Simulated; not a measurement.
An input (PBEsol, PAW, 420 eV (no spin-orbit coupling)):

Input:
```yaml
crystal:
  lattice:
    - [3.0289190405, 0, 0]
    - [-1.5144595203, 2.6231208351, 0]
    - [0, 0, 17.475673705]
  atoms:
    - { symbol: Ti, position: [0.6666666667, 0.3333333333, 0.8662548448] }
    - { symbol: Ti, position: [0.3333333333, 0.6666666667, 0.1337451552] }
    - { symbol: Ti, position: [0.3333333333, 0.6666666667, 0.3662548448] }
    - { symbol: Ti, position: [0.6666666667, 0.3333333333, 0.6337451552] }
    - { symbol: Ti, position: [0, 0, 0] }
    - { symbol: Ti, position: [0, 0, 0.5] }
    - { symbol: Ge, position: [0, 0, 0.75] }
    - { symbol: Ge, position: [0, 0, 0.25] }
    - { symbol: C, position: [0.6666666667, 0.3333333333, 0.4281403006] }
    - { symbol: C, position: [0.3333333333, 0.6666666667, 0.5718596994] }
    - { symbol: C, position: [0.3333333333, 0.6666666667, 0.9281403006] }
    - { symbol: C, position: [0.6666666667, 0.3333333333, 0.0718596994] }
basis: { ecutwfc: 420, ecutrho_ratio: 4, xc_grid: 2, fft_grid_basis: typed }
kpoints: { mp_grid: { grid: [14, 14, 3] } }
hamiltonian:
  xc: pbesol
  dispersion: none
  pseudopotentials: { kind: paw }
scf: { occupations: { method: fermi_dirac, width: 0.05 } }
relax: { f_tol: 0.01, max_steps: 60, cell: { stress_tol: 0.02, p_target: 10 } }
output: { forces: true, stress: true }
checkpoint: { write: state.ck, write_every: 1000 }
```

Problem. Which symmetry and how many k-points will the program report, and about how many plane waves at Γ?

Solution. Space group P63/mmc (ITA 194) with 24 operations, k-points 48 of 588, and 2675 plane waves at Γ.

Load acts through the strain it causes; cell and atoms are relaxed under it. Whether these cells are dynamically stable was not tested. No other phases were tried under pressure. The final runs are not spin-polarised. The cell was made from Ti₃GeC₂ (space group P6_3/mmc, No. 194; a cell from a computed database, its experimental status unchecked) by this change: pressure 10 GPa.
